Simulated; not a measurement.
The parent structure is BN (space group P6_3/mmc, No. 194; a = 2.500 Å, c = 6.412 Å; layered, stacked along the Cartesian z axis). Axes: x lies along a and z along c of the hexagonal cell.

Method: PBEsol-D3(BJ), PAW, cutoff 420 eV, without spin-orbit coupling.

Strains are applied to the cell and any free atomic positions relax; under biaxial strain the out-of-plane vector relaxes too.

One change was made to it. Results:

```tsv
quantity	base	after
shortest interatomic distance	2.728 bohr	2.695 bohr
band gap	4.08 eV	4.13 eV
```

Task: What was done to the base?
(A) biaxial strain −1.80 %, plane normal [001], relaxed out of plane
(B) biaxial strain −1.20 %, plane normal [001], relaxed out of plane
(C) biaxial strain −3.00 %, plane normal [001], relaxed out of plane

Result: B, biaxial strain −1.20 %, plane normal [001], relaxed out of plane. For comparison, the shortest interatomic distance in the other runs: biaxial strain −1.80 %, plane normal [001], relaxed out of plane gives 2.679 bohr; biaxial strain −3.00 %, plane normal [001], relaxed out of plane gives 2.646 bohr.

Semilocal Kohn–Sham gaps tend to fall short of experiment. Whether these cells are dynamically stable was not tested.
